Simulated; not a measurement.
GaSe: point defects

Consider a 16-atom supercell of GaSe in the beta-GaS type structure (space group P6_3/mmc, No. 194; a = 3.769 Å, c = 15.964 Å; layered, stacked along the Cartesian z axis) at its relaxed geometry.

One neutral defect a cell, atoms relaxed at fixed cell.

Computed with PBE-D3(BJ)/PAW, spin-orbit coupling left out, earlier PAW set.

| case | largest displacement of a host atom from its site in the perfect cell | pressure |
|---|---|---|
| perfect supercell | – | 0.0 GPa |
| O on a Se site | 0.29 Å | -1.7 GPa |
| Se vacancy, symmetric start | 0.57 Å | -0.9 GPa |
| Li interstitial (started 2.70 Å from the nearest host atom) | 0.11 Å | 0.7 GPa |

In so small a cell the defect repeats every few ångströms: this is an ordered compound, not a dilute defect. The mesh was chosen for an insulator and is coarse for the gapless case. Defects with a symmetric start kept the site's symmetry and may sit on a saddle; the others started slightly shaken. Starting moments died away, wholly or in part, for O on a Se site, Se vacancy and Li interstitial (started 2.70 Å from the nearest host atom); another magnetic solution may exist. The program warned that a D3 coordination switch lies within reach, so dispersion energies are less smooth here.
